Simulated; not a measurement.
Starting structure for a constructed model of the (111) surface of fcc Ag, (√3x√3)R30° layer of Ga, one a cell, on the site that continues the host's stacking (bottom of the slab: a bare face, its two planes held).

```xyz
19
Lattice="4.4001 2.5404 0.0000 -4.4001 2.5404 0.0000 0.0000 0.0000 30.5000" Properties=species:S:1:pos:R:3 pbc="T T T"
Ag    -2.9334     1.6936     8.1537
Ag     0.0000     1.6936     8.1537
Ag     2.9334     1.6936     8.1537
Ag    -1.4667     0.8468    10.5488
Ag     1.4667     0.8468    10.5488
Ag     0.0000     3.3872    10.5488
Ag     0.0000     0.0000    12.9439
Ag    -1.4667     2.5404    12.9439
Ag     1.4667     2.5404    12.9439
Ag    -2.9334     1.6936    15.3390
Ag     0.0000     1.6936    15.3390
Ag     2.9334     1.6936    15.3390
Ag    -1.4667     0.8468    17.7341
Ag     1.4667     0.8468    17.7341
Ag     0.0000     3.3872    17.7341
Ag     0.0000     0.0000    20.1292
Ag    -1.4667     2.5404    20.1292
Ag     1.4667     2.5404    20.1292
Ga    -2.9334     1.6936    22.3463
```

The numbers are results of PBE (plane waves to 420 eV, PAW), not measurements.

Model: 19-atom slab, 14.2 Å thick at the start with caps and adatoms, 9x9x1 mesh, Fermi-Dirac 0.1 eV, dipole correction, 6 atoms held, the rest relaxed; held to the start's symmetry, so lower structures may exist; no spin, no spin-orbit, no U. Held atoms (counted from 1): 1, 2, 3, 4, 5, 6.

Problem. Which atoms move most when this structure relaxes, how far, and what energy is gained?

Solution. the energy falls by 0.041 eV. It is one candidate, not shown to be the stable structure of the face. Moves over a fifth of the largest (Å, atoms counted from 1):

```csv
atom,Δx,Δy,Δz
Ga19,0.00,0.00,-0.20
Ag16,-0.04,0.02,-0.02
Ag17,0.04,0.02,-0.02
Ag18,0.00,-0.04,-0.02
```

Path of the relaxation:

```tsv
step	E − E_final (eV)	largest force component (eV/Å)
1	0.041	0.363
2	0.010	0.223
3	0.003	0.134
4	0.000	0.003
5	0.000	0.004
```
